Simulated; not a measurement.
Starting structure for CH3 on the 1x1 (111) surface of fcc Ag, one in a 2x2 cell, started at the site 'top Ag'.

```xyz
20
Lattice="5.8668 0.0000 0.0000 -2.9334 5.0808 0.0000 0.0000 0.0000 26.5000" Properties=species:S:1:pos:R:3 pbc="T T T"
Ag     0.0000     1.6936     9.6916
Ag    -1.4667     4.2340     9.6916
Ag     2.9334     1.6936     9.6916
Ag     1.4667     4.2340     9.6916
Ag     1.4667     0.8468    12.0709
Ag     0.0000     3.3872    12.0709
Ag     4.4001     0.8468    12.0709
Ag     2.9334     3.3872    12.0709
Ag     0.0000     0.0000    14.4291
Ag    -1.4667     2.5404    14.4291
Ag     2.9334     0.0000    14.4291
Ag     1.4667     2.5404    14.4291
Ag     0.0000     1.6936    16.8084
Ag    -1.4667     4.2340    16.8084
Ag     2.9334     1.6936    16.8084
Ag     1.4667     4.2340    16.8084
C      0.0000     1.6936    19.0484
H      1.0300     1.6936    19.4184
H     -0.5150     2.5856    19.4184
H     -0.5150     0.8016    19.4184
```

The numbers are results of PBE (plane waves to 420 eV, PAW), not measurements.

Slab: 20 atoms, 7.1 Å thick at the start under the adsorbate (thin: gaps and levels are the slab's own); k 6x6x1, smearing 0.1 eV, dipole-corrected; 8 atoms held, the rest relaxed; start symmetry kept, larger cells not searched; spin-polarised, no spin-orbit, no U, no dispersion correction. Held atoms (counted from 1): 1, 2, 3, 4, 5, 6, 7, 8.

Task: Which atoms move most when this structure relaxes, how far, and what energy is gained?

Result: the energy falls by 0.061 eV. The run ends with a moment of 0.0 μB a cell. At the end it is bonded to Ag. In PBE it is, or lies within 0.03 eV of, the lowest of the starts that converged. Moves over a fifth of the largest (Å, atoms counted from 1):

| atom | Δx | Δy | Δz |
|---|---|---|---|
| Ag13 | 0.00 | 0.00 | 0.20 |
| C17 | 0.00 | 0.00 | 0.14 |
| H18 | 0.01 | -0.01 | 0.11 |
| H19 | 0.00 | 0.01 | 0.11 |
| H20 | -0.01 | -0.01 | 0.11 |

Path of the relaxation:

| step | E − E_final (eV) | largest force component (eV/Å) |
|---|---|---|
| 1 | 0.061 | 0.660 |
| 2 | 0.001 | 0.112 |
| 3 | 0.000 | 0.026 |
